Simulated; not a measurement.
## A self-consistent single point of a (110) slab of GaP (cut from a parent of space group no. 216; 12 atoms in the cell) with the unnamed code

Level of theory: PBE (plane waves, PAW; the unnamed code).

The input file:

Unnamed-code input:
```yaml
# GaP
crystal:
  lattice:
    - [5.466350, 0.000000, 0.000000]
    - [0.000000, 3.865293, 0.000000]
    - [0.000000, 0.000000, 23.663199]
  atoms:
    - { symbol: Ga, position: [0.000000, 0.250000, 0.377493] }
    - { symbol: Ga, position: [0.500000, 0.750000, 0.295818] }
    - { symbol: Ga, position: [0.000000, 0.250000, 0.540836] }
    - { symbol: Ga, position: [0.500000, 0.750000, 0.459164] }
    - { symbol: Ga, position: [0.000000, 0.250000, 0.704182] }
    - { symbol: Ga, position: [0.500000, 0.750000, 0.622511] }
    - { symbol: P, position: [0.250000, 0.250000, 0.295818] }
    - { symbol: P, position: [0.750000, 0.750000, 0.377493] }
    - { symbol: P, position: [0.250000, 0.250000, 0.459164] }
    - { symbol: P, position: [0.750000, 0.750000, 0.540836] }
    - { symbol: P, position: [0.250000, 0.250000, 0.622511] }
    - { symbol: P, position: [0.750000, 0.750000, 0.704182] }
basis:
  ecutwfc: 30.9 Ry
kpoints:
  mp_grid: { grid: [3, 5, 1] }
hamiltonian:
  xc: pbe
  pseudopotentials: { kind: paw }
scf:
  occupations: { method: fermi_dirac, width: 0.0015 Ry }
output:
  forces: true
  eigenvalues: true
  stress: true
```

Log, with long lists cut:

```
WARN the atoms were moved onto the symmetric positions of the space group found under crystal.symmetry.tolerance 1.0e-5 (fractional …
WARN dft: RAYON_NUM_THREADS=1 ignored (pool sized by the plan → 1); use --threads N
Pseudopotentials: kind: paw
Pseudopotential: Ga, paw, valence charge 13
Pseudopotential: P, paw, valence charge 5
Crystal: 12 atoms, lattice volume = 499.981 Å³
Basis set: ecut = 420.4159175005146 eV, 9829 PW (Γ), exchange–correlation on 80×54×320 points (8 copies of the dense FFT grid, shifted against one another)
Bands: 66, of which v1, the nominal top of the filled ones, is band 54 counted from 1 (53 counted from 0)
Symmetry: 4 space group operations
Space group: Pmn21 (ITA 31), of the structure as read, at distance tolerance 7.9e-5 Å
k-points: 6 of 15 (time reversal used)
Initial density: superposition of atomic densities (neutral atoms: chi_scale 0, normalization atom), corrected by the library's trained network
Initial wavefunctions: pseudopotential atomic-orbital guess
Eigensolver: davidson
Functional: x = pbe(κ = 0.804, μ = 0.2195149727645171), c = pbe(β = 0.06672455060314922)
SCF iter   1: F=—  HF=-27233.963272 eV  |F-HF|=—  |Δ(HF+E_count)|=         —  Δρ=2.00e-3  dr2=4.54e-2  ethr=1.77e-3  ⟨swp⟩=9.3  Hψ=1935  notcnv=0  defer=8
all-band conjugate gradients solve this SCF's bands
preconditioner: auto → Resta (q_TF=auto, 2.113 Å⁻¹)
SCF iter   2: F=—  HF=-27233.951424 eV  |F-HF|=—  |Δ(HF+E_count)|=   1.18e-2  Δρ=8.95e-4  dr2=6.49e-3  ethr=4.21e-5  ⟨swp⟩=3.2  Hψ=786  notcnv=0  defer=29
SCF iter   3: F=—  HF=-27233.952128 eV  |F-HF|=—  |Δ(HF+E_count)|=   7.04e-4  Δρ=4.39e-4  dr2=2.68e-3  ethr=6.01e-6  ⟨swp⟩=2.0  Hψ=698  notcnv=0  defer=29
SCF iter   4: F=—  HF=-27233.952488 eV  |F-HF|=—  |Δ(HF+E_count)|=   3.60e-4  Δρ=1.95e-4  dr2=9.43e-4  ethr=2.48e-6  ⟨swp⟩=2.0  Hψ=478  notcnv=0  defer=29
SCF iter   5: F=—  HF=-27233.952527 eV  |F-HF|=—  |Δ(HF+E_count)|=   3.94e-5  Δρ=7.37e-5  dr2=4.87e-5  ethr=8.74e-7  ⟨swp⟩=2.0  Hψ=440  notcnv=0  defer=29
SCF iter   6: F=—  HF=-27233.952434 eV  |F-HF|=—  |Δ(HF+E_count)|=   9.30e-5  Δρ=3.04e-5  dr2=4.47e-6  ethr=4.51e-8  ⟨swp⟩=2.5  Hψ=667  notcnv=0  defer=29
SCF iter   7: F=—  HF=-27233.952439 eV  |F-HF|=—  |Δ(HF+E_count)|=   4.62e-6  Δρ=9.30e-6  dr2=4.36e-7  ethr=4.14e-9  ⟨swp⟩=2.0  Hψ=690  notcnv=0  defer=29
SCF iter   8: F=-27233.952440 eV  HF=-27233.952440 eV  |F-HF|=4.27e-8  |Δ(HF+E_count)|=   6.35e-7  Δρ=2.62e-6  dr2=3.65e-8  ethr=9.26e-11  ⟨swp⟩=14.5  Hψ=2177  notcnv=0
SCF 1 converged in 8 iterations: F = -27233.952440 eV  dr2 = 3.65e-8
SCF converged after 8 iterations
Free energy (F): -27233.952440 eV
Harris-Foulkes:  -27233.952440 eV  (|F-HF|=4.27e-8)
Internal energy: -27233.952440 eV  (E = F + TS)
E sigma→0 (E₀):  -27233.952440 eV
Fermi energy:    1.222954 eV
--- Per-component energies (eV) ---
  E_band       = -1008.763774
  E_kinetic    = 1108.668034
  E_local      = -65387.673593  (includes V_loc(G=0)·N_el)
  E_nonlocal   = 2751.264047
  E_hartree    = 31868.144381
  E_xc         = -779.464319
  E_vxc        = -706.774152  (∫ρ·V_xc dr)
  E_paw        = -15348.034166  (= ΣΔE_a)
  E_vpaw       = -2510.538031  (= ΣTr[D̂ρ^β])
  E_aug_tail   = -0.000637  (compensation charges beyond the density's cutoff)
  E_ewald      = 18553.143813
  E_smearing   = -0.000000  (= −TS)
  E_closure    = 0.000000  (closes the sum)
  Σ components = -27233.952440   (vs F -27233.952440, Δ=0.00e0)
--- Forces (eV/Å), atoms counted from 1 ---
  atom   1  Ga     0.27115672     0.00000000     0.14373612
  atom   2  Ga    -1.20056289     0.00000000     1.33319868
  atom   3  Ga    -0.19384216    -0.00000000    -0.12360538
  atom   4  Ga    -0.19384216     0.00000000     0.12360538
  atom   5  Ga    -1.20056289    -0.00000000    -1.33319868
  atom   6  Ga     0.27115672     0.00000000    -0.14373612
  atom   7  P      0.35516541    -0.00000000    -1.38643444
  atom   8  P      0.66338989    -0.00000000    -0.55357785
  atom   9  P      0.10468413     0.00000000     0.16069224
  atom  10  P      0.10468413    -0.00000000    -0.16069224
  atom  11  P      0.66338989     0.00000000     0.55357785
  atom  12  P      0.35516541     0.00000000     1.38643444
  max |Σ_I F_I| component: 1.78e-5 eV/Å
--- Stress (GPa, compression-positive) ---
       -0.103289      -0.000000       0.000000
       -0.000000       0.126422       0.000000
        0.000000       0.000000       0.750435
  P = ⅓ Tr σ = 0.2579 GPa (2.579 kbar)
  The stress holds the Pulay correction. Without it, at fixed plane waves, as pw.x and ABINIT print it: P = 0.2389 GPa
--- Band table (eV; the first three rows and the last of 6) ---
  k-point 0: bands = ["-13.8542", "-13.8540", "-13.8516", "-13.8510", "-13.7886", "-13.7847", "-13.7847", "-13.7565", "-13.7388", "-13.7069", "-13.7040", "-13.6909", "-13.6811", "-13.6694", "-13.6677", "-13.6608", "-13.6365", "-13.6238", "-13.6190", [...]
  k-point 1: bands = ["-13.8544", "-13.8544", "-13.8440", "-13.8436", "-13.7985", "-13.7982", "-13.7854", "-13.7642", "-13.7387", "-13.7084", "-13.6939", "-13.6897", "-13.6753", "-13.6740", "-13.6705", "-13.6650", "-13.6304", "-13.6222", "-13.6162", [...]
  k-point 2: bands = ["-13.8557", "-13.8556", "-13.8328", "-13.8327", "-13.8182", "-13.8181", "-13.7901", "-13.7841", "-13.7300", "-13.7184", "-13.6943", "-13.6940", "-13.6668", "-13.6659", "-13.6636", "-13.6628", "-13.6311", "-13.6298", "-13.6086", [...]
  k-point 5: bands = ["-13.8532", "-13.8532", "-13.8328", "-13.8327", "-13.8175", "-13.8175", "-13.7827", "-13.7794", "-13.7292", "-13.7237", "-13.6921", "-13.6921", "-13.6719", "-13.6713", "-13.6642", "-13.6640", "-13.6286", "-13.6285", "-13.6128", [...]
```

The run converged in 8 iterations.

The starting cell has typed, rounded lattice constants, without a prior relaxation at this level. The slab is cut from that crystal, and its faces are unrelaxed. Its lattice was rescaled by up to half a per cent. Spin polarisation is off, though cut faces can carry moments; a gap of a slab can lie between surface states. Forces in this geometry exceed 1 eV/Å.
